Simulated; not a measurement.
The starting structures come from a database of crystals and need not be the phases stable at ambient conditions.

Data:

```xyz
2
Lattice="3.0011 0.0000 0.0000 0.0000 3.0011 0.0000 0.0000 0.0000 3.3435" Properties=species:S:1:pos:R:3 pbc="T T T"
Mn     0.0000     0.0000     0.0000
Pd     1.5005     1.5005     1.6717
```

The cell is taken as given; by PBEsol it stands under a pressure of -6.2 GPa.

Signs of the converged moments (0: under 0.4 μB), in the order of the atoms: + 0.

The collinear ferromagnetic order is imposed and was not compared with others; real ordered MnPd is an antiferromagnet. The moments are laid along axes of the conventional cell, in Cartesian components: c = (0.00, 0.00, 1.00); a = (1.00, 0.00, 0.00); a+b = (0.71, 0.71, 0.00). Mesh 16×16×16, Fermi-Dirac width 0.05 eV; energies are free energies at that width, and shape anisotropy is left out.

Task: Compute, with PBEsol with self-consistent spin-orbit coupling, the easy direction and the energies of the other directions.

Result: Lowest: a and a+b, which are not resolved from each other (easy plane). E(a) − E(c) = -0.11 meV a cell (-0.56 MJ/m³); E(a+b) − E(c) = -0.11 meV a cell (-0.56 MJ/m³).
